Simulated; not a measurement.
Unnamed-code run on KF (Fm-3m, 2 atoms in the cell): self-consistent single point.

Method: PBE0, PAW files made with PBE (plane waves; the unnamed code).

```
CELL_PARAMETERS angstrom
      0.00000     2.68919     2.68919
      2.68919     0.00000     2.68919
      2.68919     2.68919     0.00000
ATOMIC_POSITIONS crystal
  K  0.00000 0.00000 0.00000
  F  0.50000 0.50000 0.50000
```

Reference input (self-consistent single point, DFT, PBE0, plane waves, PAW files made with PBE): basis.ecutwfc = 30.9 Ry; kpoints.mp_grid.grid = 6 6 6; hamiltonian.xc = pbe0; hamiltonian.pseudopotentials = {kind: paw} (the program's default PAW files); scf.occupations.method = fixed. This run's input differs from it in these lines:

Unnamed-code input:
```diff
@@ -11,3 +11,3 @@
 kpoints:
-  mp_grid: { grid: [6, 6, 6] }
+  mp_grid: { grid: [4, 4, 4], shift: [0.5, 0.5, 0.5] }
 hamiltonian:
```

Output, abridged:

```
   [... inner SCF lines left out ...]
SCF 1 stopped early in 5 iterations: F = -2348.805568 eV  dr2 = 3.93e-4
Functional: x = 0.75 pbe(κ = 0.804, μ = 0.2195149727645171) + 0.25 exact, c = pbe(β = 0.06672455060314922)
Exchange kernel: α = 0.2500, full range, Wigner–Seitz truncation, v(0) = 6367.3850 eV·Å³, q-mesh 4×4×4, nearest image of the exchange supercell L = 15.21 Å, …
SCF 2 stopped early in 7 iterations: F = -2349.837103 eV  dr2 = 2.62e-7
hybrid outer 1: dexx = +4.759e-3 eV, tail = 7.60e-6 eV
Exchange kernel: α = 0.2500, full range, Wigner–Seitz truncation, v(0) = 6367.3850 eV·Å³, q-mesh 4×4×4, nearest image of the exchange supercell L = 15.21 Å, …
SCF 3 converged in 4 iterations: F = -2349.837243 eV  dr2 = 2.88e-9
hybrid outer 2: dexx = +1.515e-7 eV, tail = 1.02e-8 eV, Δε = 1.41e-3 eV (about 5.41e-5 eV left of the loop's levels)
hybrid SCF converged: 2 outer / 11 inner (+5 warm-up), last move |dexx| = 1.51e-7 eV, tail = 1.02e-8 eV
Stability not checked (fock_operator)
Free energy (F): -2349.837244 eV
Frozen-core exchange: fock
Internal energy: -2349.837244 eV  (E = F + TS)
E sigma→0 (E₀):  -2349.837244 eV
Fermi energy:    -0.734660 eV
--- Forces (eV/Å), atoms counted from 1 ---
  atom   1  K     -0.00000000    -0.00000000    -0.00000000
  atom   2  F      0.00000000     0.00000000    -0.00000000
--- Stress (GPa, compression-positive) ---
       -0.198731      -0.000385      -0.000385
       -0.000385      -0.198731      -0.000385
       -0.000385      -0.000385      -0.198731
  P = ⅓ Tr σ = -0.1987 GPa (-1.987 kbar)
  The stress holds the Pulay correction. Without it, at fixed plane waves, as pw.x and ABINIT print it: P = -0.2639 GPa
```

The run converged, with 16 iterations in all over 3 SCF loops. Against the reference run the free energy is nearly the same (within 1 meV/atom), the pressure stays at -0.20 GPa and the gap on the mesh goes from 8.849 to 9.333 eV.

The starting cell comes from a database of computed structures (which also holds hypothetical and non-ambient phases and stackings), without a prior relaxation at this level. Its lattice was rescaled by a random factor within 2.5 % of one. The unnamed code's pressure includes its estimate of the finite-basis (Pulay) stress. Another mesh or the band path of this cell gives a smaller gap, so this value is not converged in the mesh.

The mesh has a lower symmetry than the crystal, so small shear stresses that the space group forbids appear (-0.0004 GPa). The forces stay zero, since the mesh keeps the inversion centre on each atom.

The gap is larger here because the shifted mesh leaves out Γ, where the reference mesh has both its highest filled and its lowest empty level. The energy and pressure hardly depend on that one point.
